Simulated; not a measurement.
# A computed series for Si: response to strain

The reference is Si in the diamond structure (space group Fd-3m, No. 227).

```
Si
1.0
    0.00000     2.70105     2.70105
    2.70105     0.00000     2.70105
    2.70105     2.70105     0.00000
Si
2
Direct
  0.00000   0.00000   0.00000
  0.25000   0.25000   0.25000
```

Cartesian axes are those of the cell as printed.

Strains are applied to the cell and any free atomic positions relax.

All numbers come from Kohn–Sham DFT with the LDA functional, run with PAW and 420 eV plane waves, no spin-orbit coupling.

Candidates:
(a) tensor shear ε_xy = +1.43 %
(b) tensor shear ε_xy = +2.00 %
(c) tensor shear ε_xy = +1.14 %

Notes on the quantities. energy relative to the base: free energy F.

### Question
Order them by energy relative to the base, highest first.

### Answer
(b) tensor shear ε_xy = +2.00 % (+7.4 meV/atom), (a) tensor shear ε_xy = +1.43 % (+3.8 meV/atom), (c) tensor shear ε_xy = +1.14 % (+2.4 meV/atom)

Whether these cells are dynamically stable was not tested.
